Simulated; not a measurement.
Take Bi$_{2}$Te$_{3}$ in the Bi2Te3 type structure (space group R-3m, No. 166; a = 4.3871 Å, c = 30.2858 Å (hexagonal axes)) as the base.

(Cell as relaxed with PBE-D3(BJ).)

Levels (PAW): PBE-D3(BJ) (420 eV, without spin-orbit coupling); r2SCAN+rVV10 (500 eV, without spin-orbit coupling).

Each level relaxes its own structure.

| base | PBE-D3(BJ) | r2SCAN+rVV10 |
|---|---|---|
| volume per atom | 33.65 Å³ | 34.99 Å³ |
| lattice parameter a | 438.7 pm | 439.5 pm |
| band gap | 0.26 eV | 0.68 eV |

Now apply this change: every Te is replaced by Sb, then cell and atoms are relaxed.

```
quantity                       PBE-D3(BJ)  r2SCAN+rVV10
-----------------------------  ----------  ------------
shortest interatomic distance    306.6 pm      307.6 pm
band gap                             zero          zero
```

PBE-D3(BJ)'s shortest interatomic distance lies 1.0 pm below r2SCAN+rVV10's (0.3 %); the two agree on the band gap. Neither level is exact; r2SCAN+rVV10 is the comparison here, not a measurement.

With Bi and Te present, leaving out spin-orbit coupling can change the band edges. Whether these cells are dynamically stable was not tested. As relaxed here, Bi2Sb3 is a hypothetical phase, not in the database extracts checked. The final runs are not spin-polarised. An odd electron count without spin: Bi2Sb3. Bi2Te3 really is a narrow-gap semiconductor, and spin-orbit coupling inverts its band edges at Γ, so the gaps given here without it are not to be compared with measured ones.
